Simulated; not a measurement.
Band offset of GaN/ZnO (10-10) on GaN by the potential line-up, from a (10-10) superlattice of 4 layers of GaN and 6 of ZnO (both in the wurtzite type), in-plane lattice that of GaN; the cell holds Ga8N8Zn12O12. Offsets are the edge of ZnO less that of GaN.

Values marked by level come from PBE (plane waves to 420 eV, PAW); HSE06 (plane waves to 420 eV, PAW); HSE06 with spin-orbit coupling (plane waves to 420 eV, PAW). Geometries and values that name no level are of the first. Values not marked SOC have no spin–orbit coupling; PBE gaps are too small against experiment. Its k-point mesh 7×5×1, Fermi–Dirac width 0.01 eV. HSE06 ran on meshes of its own (5×3×1, 6×4×4, 5×3×3); its edges and gaps are taken over the mesh and over extra points off it, mostly where PBE has its edges.

| quantity (eV) | GaN | ZnO |
|---|---|---|
| valence edge over the bulk's mean potential (HSE06) | 3.312 | 1.981 |
| conduction edge over the same (HSE06) | 6.249 | 4.402 |

In the superlattice the mean electrostatic potential energy in ZnO lies +0.516 eV against that in GaN (PBE).

Question: Work out the offsets and the type of alignment.

Answer: Valence: 1.981 − (3.312) + (+0.516) = -0.81 eV. Conduction: 4.402 − (6.249) + (+0.516) = -1.33 eV. The junction is type II (staggered).
